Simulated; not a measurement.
The starting structures come from a database of crystals and need not be the phases stable at ambient conditions.

 Where the default PAW files enter, the runs use the earlier of the program's two default sets.

Here is the system:

```yaml
crystal:
  lattice:
    - [3.86549, 0.00000, 0.00000]
    - [0.00000, 5.45561, 0.00000]
    - [0.00000, 0.00000, 3.86549]
  atoms:
    - { symbol: Al, position: [0.50000, 0.50000, 0.50000] }
    - { symbol: Ga, position: [0.00000, 0.00000, 0.00000] }
    - { symbol: P, position: [0.50000, 0.74961, 0.00000] }
    - { symbol: P, position: [0.00000, 0.25039, 0.50000] }
```

Space group of this cell: P-4m2. The cell is taken as given.

These are PBEsol (plane waves, PAW) values and carry that method's errors.

The current runs along the normal of the first two printed vectors; no spin-orbit coupling. Scaled by the factor s: all lengths (ions clamped). Meshes 8×6×8 and 8×6 across the current in all rows.

```tsv
s	mean pressure (GPa)	slowest mid-gap decay constant κ (1/Å)
0.98	5.5	?
1.00	-0.3	0.120
1.02	-4.7	0.107
```

Task: Take the slope of the slowest mid-gap decay constant κ against ln s from the two given rows, extrapolate to s = 0.98, and say what the run there gives.

Result: Slope = (0.107 − 0.120) / ln 1.02 = -0.656 1/Å. The line gives 0.120 + (-0.656) × ln 0.98 = 0.133 1/Å. The run gives 0.125 1/Å, 0.008 1/Å under the line, 62 % of the predicted step.
